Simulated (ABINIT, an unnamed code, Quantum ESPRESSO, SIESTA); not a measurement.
## Code comparison for AlB2 (P6/mmm, 3 atoms in the cell)

Self-consistent single point.

```
CELL_PARAMETERS angstrom
      2.98931     0.00000     0.00000
     -1.49465     2.58881     0.00000
      0.00000     0.00000     3.26026
ATOMIC_POSITIONS crystal
  Al 0.00000 0.00000 0.00000
  B  0.66667 0.33333 0.50000
  B  0.33333 0.66667 0.50000
```

Shared settings, as the unnamed code writes them: kpoints.mp_grid.grid = 17 17 13; scf.occupations.method = fermi_dirac; scf.occupations.width = 0.0037 Ry. Potentials and cutoffs stand in the table.

| code | model | pressure (GPa) | cutoff |
|---|---|---|---|
| unnamed code | LDA (PW92), default PAW files made with PBE | -3.85 | 30.9 Ry |
| SIESTA | LDA PW92, numerical atomic orbitals DZP, PseudoDojo LDA standard norm-conserving potentials (rewritten from UPF to PSML) | -1.83 | grid 350 Ry |
| ABINIT | LDA (PW92), norm-conserving pseudopotentials (PseudoDojo nc-sr-04 LDA standard) | -3.91 | 38 Ha |
| Quantum ESPRESSO | LDA (PZ), GBRV 1.5 ultrasoft (LDA) pseudopotentials | -2.63 | 40 Ry |

The spread over the programs that give each value: pressure within 2.08 GPa.

SIESTA uses small atom-centred bases, whose incompleteness enters pressures, forces and empty levels differently from a plane-wave cutoff. The unnamed code's pressure is given at a fixed set of plane waves, as the other plane-wave codes print theirs; with its correction for the finite basis it is -3.60 GPa (the shift of 0.25 GPa shows how far the cutoff is from converged). The same LDA comes in different parametrisations, which differ slightly. In the pressure, SIESTA (by 2.01) and Quantum ESPRESSO (by 1.22) lie more than 1 GPa from the median of the plane-wave programs.

The starting cell comes from a database of computed structures (which also holds hypothetical and non-ambient phases and stackings), without a prior relaxation at this level. Its lattice was rescaled by a random factor within 2.5 % of one.

Left out of this page: GPAW and FLEUR (not drawn, or without a comparable value).

Keys are those of the unnamed code.
